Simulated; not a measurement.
Starting geometry of a relaxation of a model of amorphous Si28C16N27 on bcc Mo (110), as a machine-learned potential (CHGNet) left it. It is a model cell: composition and starting density were chosen by hand.

```
CELL_PARAMETERS angstrom
      9.48245     0.00000     0.00000
      0.00000     8.94014     0.00000
      0.00000     0.00000    20.24270
ATOMIC_POSITIONS crystal
  Mo 0.17114 0.00257 0.00939
  Mo 0.01443 0.27352 0.02603
  Mo 0.16502 0.52720 0.97992
  Mo 0.00779 0.75263 0.01572
  Mo 0.51543 0.99982 0.01748
  Mo 0.33839 0.26290 0.01748
  Mo 0.50180 0.50218 0.01451
  Mo 0.36247 0.75841 0.00674
  Mo 0.84316 0.01631 0.01485
  Mo 0.66668 0.25229 0.00338
  Mo 0.83282 0.48493 0.01215
  Mo 0.69359 0.75234 0.00495
  Mo 0.00749 0.00203 0.12782
  Mo 0.17333 0.24695 0.13104
  Mo 0.00986 0.50650 0.12295
  Mo 0.17872 0.75204 0.12426
  Mo 0.34047 0.00015 0.12635
  Mo 0.50623 0.25302 0.12446
  Mo 0.33070 0.50509 0.11888
  Mo 0.51029 0.74843 0.12505
  Mo 0.67569 0.00208 0.12511
  Mo 0.83529 0.25254 0.12606
  Mo 0.67094 0.49987 0.12525
  Mo 0.84130 0.74838 0.12571
  Mo 0.17062 0.00183 0.23840
  Mo 0.00097 0.25323 0.23943
  Mo 0.17275 0.50036 0.23671
  Mo 0.00893 0.75059 0.23466
  Mo 0.51755 0.00008 0.23306
  Mo 0.34103 0.25524 0.23652
  Mo 0.50055 0.49696 0.23626
  Mo 0.34004 0.74437 0.23438
  Mo 0.83512 0.00401 0.23751
  Mo 0.67309 0.25151 0.23844
  Mo 0.83867 0.49562 0.23751
  Mo 0.67239 0.74639 0.23554
  Mo 0.97453 0.99695 0.35009
  Mo 0.16488 0.24541 0.35058
  Mo 0.01793 0.51144 0.34982
  Mo 0.17307 0.77136 0.34700
  Mo 0.37204 0.99531 0.33584
  Mo 0.50333 0.25017 0.34899
  Mo 0.32760 0.50042 0.35577
  Mo 0.50544 0.73425 0.34516
  Mo 0.67382 0.98880 0.36326
  Mo 0.83461 0.25534 0.35978
  Mo 0.66656 0.49348 0.35281
  Mo 0.84116 0.74138 0.34001
  Si 0.19804 0.88666 0.76317
  Si 0.00105 0.59364 0.79887
  Si 0.79547 0.27655 0.86974
  Si 0.27173 0.09180 0.44608
  Si 0.52300 0.80849 0.79055
  Si 0.31213 0.49296 0.84227
  Si 0.68861 0.73601 0.43746
  Si 0.24298 0.73657 0.86648
  Si 0.31111 0.32549 0.71690
  Si 0.91791 0.61856 0.91179
  Si 0.63485 0.14290 0.79005
  Si 0.54319 0.54529 0.73751
  Si 0.62368 0.00885 0.90420
  Si 0.16490 0.24511 0.92128
  Si 0.24831 0.66577 0.50378
  Si 0.82042 0.36934 0.71863
  Si 0.45580 0.42866 0.46428
  Si 0.46615 0.33752 0.91255
  Si 0.56175 0.37696 0.59641
  Si 0.35603 0.06322 0.92502
  Si 0.46495 0.89875 0.44741
  Si 0.00135 0.70310 0.44960
  Si 0.61823 0.56484 0.89159
  Si 0.77091 0.43442 0.46167
  Si 0.95211 0.12767 0.48789
  Si 0.40860 0.87774 0.59037
  Si 0.53275 0.23357 0.69807
  Si 0.09453 0.93761 0.55796
  C  0.82969 0.05665 0.42543
  C  0.13520 0.30226 0.83012
  C  0.64148 0.41309 0.68183
  C  0.01817 0.11049 0.95009
  C  0.89292 0.10310 0.90971
  C  0.18277 0.77849 0.95269
  C  0.34279 0.28606 0.42095
  C  0.86443 0.82290 0.94057
  C  0.35883 0.43826 0.59236
  C  0.54628 0.16252 0.60305
  C  0.22563 0.91323 0.62618
  C  0.52625 0.74302 0.70194
  C  0.18629 0.21159 0.77348
  C  0.81637 0.95981 0.91018
  C  0.01385 0.33565 0.41545
  C  0.91632 0.14623 0.62292
  N  0.34797 0.83491 0.80934
  N  0.38629 0.79329 0.51506
  N  0.90326 0.24867 0.66052
  N  0.13063 0.07928 0.50214
  N  0.27402 0.39380 0.63756
  N  0.49549 0.04442 0.58508
  N  0.90075 0.52658 0.74007
  N  0.78269 0.46106 0.90338
  N  0.17239 0.61108 0.42506
  N  0.83261 0.62269 0.47319
  N  0.09822 0.75541 0.80645
  N  0.92946 0.04564 0.57942
  N  0.16813 0.07196 0.77406
  N  0.13209 0.44903 0.81889
  N  0.61068 0.96171 0.81500
  N  0.93816 0.32243 0.47448
  N  0.17764 0.00778 0.37695
  N  0.50623 0.77312 0.64337
  N  0.61684 0.40681 0.51436
  N  0.32377 0.49319 0.53029
  N  0.08702 0.75765 0.52597
  N  0.38189 0.47243 0.76256
  N  0.53069 0.68113 0.94747
  N  0.79433 0.24302 0.78496
  N  0.60326 0.63416 0.81264
  N  0.19068 0.85594 0.68072
  N  0.61345 0.21624 0.87735
```

Method: PBE, scalar-relativistic without spin-orbit coupling (plane waves to 420 eV, PAW). Sampling: a 2×2×1 Γ-centred mesh; Fermi-Dirac width 0.1 eV; no spin polarisation, though the count of electrons is odd. The cell may change along c alone.

Bonds are counted up to Mo-Mo 3.04 Å, Mo-Si 2.74 Å, Mo-C 2.35 Å, Mo-N 2.48 Å, Si-Si 2.60 Å, Si-C 2.19 Å, Si-N 2.16 Å, C-C 1.78 Å, C-N 1.62 Å, N-N 1.70 Å. Two cations that share two anions don't count as bonded, nor two that share one unless they lie closer than Mo-Mo 2.95 Å, Mo-Si 2.66 Å, Mo-C 2.29 Å, Si-Si 2.38 Å, Si-C 2.00 Å, C-C 1.63 Å.

What does the relaxation do?

The energy falls by 55 meV/atom in 25 steps, and the largest force component goes from 3.09 to 0.025 eV/Å. The run converged. The volume changes by -0.2 %, to 1712.9 Å³ (the energy change holds a step of up to some meV/atom where a fresh plane-wave basis is taken at the new cell). Stress components of up to 1.3 GPa stay. Mean coordination at one set of cut-offs (metal atoms count anions alone where O, N, F or Cl are present; crystal and film together): Mo 0.23 to 0.23, Si 4.43 to 4.25, C 3.75 to 3.62, N 3.00 to 3.00.

How do the atoms move (Å, apart from the cell's own change and a common shift)?


```csv
atom,dx,dy,dz
Si69,0.15,0.67,0.37
Mo3,0.16,-0.16,0.70
N102,-0.23,0.12,0.55
N98,0.04,-0.06,-0.50
Mo10,0.09,-0.01,0.42
Si70,-0.40,-0.03,0.11
N101,0.33,0.10,-0.23
Si75,-0.16,-0.34,-0.14
Si58,-0.27,0.14,-0.23
Si71,-0.26,-0.25,-0.05
Si52,0.01,0.27,0.24
N109,0.08,0.15,0.30
C79,-0.21,-0.25,-0.05
N96,0.00,0.22,0.22
Si57,-0.19,-0.08,-0.23
Si54,-0.13,-0.26,-0.10
C82,0.04,-0.28,-0.03
N114,-0.12,-0.22,-0.11
N113,0.00,0.10,-0.26
N117,-0.22,-0.16,-0.04
Si56,-0.11,-0.24,-0.06
N94,0.00,0.20,-0.18
Si63,0.05,0.14,-0.21
C84,-0.22,0.05,-0.11
Si72,-0.08,0.20,0.14
N97,-0.16,0.13,-0.14
N112,0.11,0.22,-0.04
N95,-0.18,-0.15,-0.08
C77,0.21,0.09,-0.08
Mo4,-0.10,-0.13,-0.17
Mo40,0.16,0.07,-0.15
Si66,0.03,-0.23,-0.01
N118,-0.02,0.23,0.04
N106,-0.21,0.01,0.09
Si65,0.03,0.22,-0.05
C88,-0.16,-0.15,-0.01
Si67,-0.11,-0.15,-0.12
Si60,-0.14,-0.15,-0.06
Mo7,0.12,-0.11,0.15
Mo46,0.11,0.08,-0.17
Mo48,0.17,0.11,0.05
N99,-0.09,-0.03,-0.18
Mo19,0.16,0.02,0.13
Mo37,0.18,0.09,-0.04
N103,0.01,-0.15,-0.14
C92,-0.13,-0.13,-0.08
N115,-0.02,-0.20,0.02
Mo12,-0.15,0.02,0.12
N104,-0.10,-0.10,-0.13
N108,-0.15,0.11,0.05
Mo25,0.13,0.09,-0.11
Mo1,0.05,-0.15,-0.11
N105,0.00,-0.09,0.16
Si50,-0.12,-0.10,-0.10
Mo45,0.02,0.06,0.17
Mo39,0.12,0.10,0.09
N93,-0.04,-0.05,0.17
C86,-0.12,-0.11,-0.06
Mo44,0.11,0.13,0.00
C83,0.10,0.14,-0.03
C91,-0.02,0.13,0.10
C90,-0.08,0.13,-0.05
Si64,-0.13,-0.04,-0.08
C85,-0.07,-0.03,-0.14
C78,0.14,-0.01,0.07
Si68,0.01,-0.12,-0.10
Mo23,0.13,0.07,0.05
Mo8,0.03,-0.11,0.10
N119,0.01,-0.13,-0.08
Mo47,0.09,0.10,-0.06
Mo35,0.10,0.10,0.03
Mo26,0.13,0.05,0.01
Mo43,0.12,0.02,-0.07
Si73,0.03,0.13,0.03
Mo31,0.12,0.03,0.02
Mo42,0.13,-0.01,-0.02
Mo34,0.12,0.02,0.05
Mo32,0.09,0.08,0.03
Mo9,0.09,-0.08,0.00
Mo22,0.09,0.01,0.08
Mo38,0.07,0.06,0.08
C89,-0.07,-0.09,0.05
Mo18,0.08,-0.03,0.08
Si53,-0.08,-0.10,-0.01
C87,-0.01,-0.10,-0.06
N110,-0.12,0.01,0.00
Mo28,0.10,0.07,0.01
N100,-0.11,0.03,-0.03
Si59,-0.02,-0.11,-0.04
Mo14,0.07,0.07,-0.07
Mo15,0.08,0.04,0.08
Si55,0.11,-0.01,0.00
Mo33,0.11,0.02,0.01
Mo30,0.10,0.02,0.03
Mo36,0.07,0.07,0.04
N107,-0.01,-0.10,0.00
Mo27,0.10,0.02,0.04
Si61,-0.09,-0.05,-0.03
Mo24,0.08,0.06,-0.01
Mo11,0.07,0.06,0.04
Mo21,0.08,-0.02,0.05
N111,-0.08,0.02,-0.04
Mo20,0.08,0.04,0.04
Mo13,0.08,0.01,-0.05
Mo41,-0.03,0.04,0.07
C80,0.00,-0.07,-0.05
Mo6,0.06,-0.05,0.03
Si49,0.01,-0.07,0.05
N116,-0.08,0.02,-0.03
Mo29,0.05,0.04,0.05
Si74,0.02,-0.03,-0.07
Si62,0.00,-0.04,0.07
Mo5,0.01,0.05,0.05
Mo17,0.06,0.01,-0.01
Mo16,0.04,0.04,0.01
Mo2,-0.01,-0.05,0.01
Si76,-0.02,0.01,-0.04
C81,-0.02,0.04,0.00
Si51,-0.04,0.01,0.00
```
